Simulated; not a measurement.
# Computed paths: interstitial Mg in alpha quartz, charge state +2

System: interstitial Mg in alpha quartz (charge state +2). Method: PBE, PAW (plane waves to 420 eV).

Cell of 72 host sites held at the relaxed PBE lattice; the Γ point alone; Fermi-Dirac width 0.01 eV, spin-restricted; finite-size errors left in. Static, classical nuclei. The charge state is imposed; whether it is stable for some Fermi level was not computed. Sites that were not tried may lie lower.

Barriers: single points on a 2×2×2 k-point mesh shifted by half a step along c at the bands' geometries.

```json
[
 {"Route": "a concerted move, in which Mg travels most", "Start site over the lowest site run (eV)": "0.00", "Hop (Å)": "1.20", "Forward barrier (eV)": "0.33", "Backward barrier (eV)": "0.02", "Neighbours at the start": "2 O at 2.02, 2 O at 2.25, 2 O at 2.30 Å", "Neighbours at the saddle": "2 O at 2.03, 2 O at 2.15, O at 2.60, O at 2.61 Å", "Saddle order": "inconclusive, on a symmetry element", "Forward, on the band's own sampling (eV)": "0.33"}
]
```

Paths come from climbing-image nudged elastic band runs.  A band can be held on a symmetry element, so unchecked saddle points there may be too high. A further band (a concerted move, in which Mg travels most, 1.87 Å) gave 0.071 eV forward on its own sampling, 0.071 eV above the lowest site run, but much of the cell moves along it, so it is not taken as a result. A further band (a concerted move, in which Mg travels most, 2.80 Å) gave 0.071 eV forward on its own sampling, 0.071 eV above the lowest site run, but the program raised a warning about the band's end point (the backward barrier is only 0.0006 eV), so it is not taken as a result.
